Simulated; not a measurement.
Stackings of WTe2 on HfS2

Shifts are of the upper layer in fractions of its own cell; each row is held in its registry by symmetry or ends near it. The vacuum step is the top level less the bottom one. Sheets (HfS2 octahedral (1T); WTe2 trigonal-prismatic (1H), a metastable form; layers strained to one cell).

Calculation: PBE+D3(BJ) (plane waves to 420 eV, PAW). No spin–orbit coupling; with elements this heavy it can move edges by tenths of an eV. A dipole correction is on.

| registry and contact | space group | spacing (Å) | energy over the lowest (meV/Å²) | vacuum step (eV) | PBE gap (eV) |
|---|---|---|---|---|---|
| antiparallel, no shift; facing Te atop S | P3m1 | 3.66 | 9.6 | -0.39 | 0.03 |
| antiparallel, shifted by (1/3,2/3); facing atoms over hollows or bridges | P3m1 | 3.04 | 0.3 | -0.40 | 0.01 |
| antiparallel, shifted by (2/3,1/3); facing atoms over hollows or bridges | P3m1 | 3.12 | 1.6 | -0.38 | 0.00 |
| parallel, no shift; facing atoms over hollows or bridges | P3m1 | 3.05 | 0.0 | -0.38 | 0.00 |
| parallel, shifted by (1/3,2/3); facing atoms over hollows or bridges | P3m1 | ? | ? | -0.39 | 0.00 |
| parallel, shifted by (2/3,1/3); facing Te atop S | P3m1 | 3.63 | 9.2 | -0.41 | 0.06 |

### Question
Some entries are withheld; supply them.

### Answer

- parallel, shifted by (1/3,2/3); facing atoms over hollows or bridges, spacing (Å): 3.18
- parallel, shifted by (1/3,2/3); facing atoms over hollows or bridges, energy over the lowest (meV/Å²): 3.1
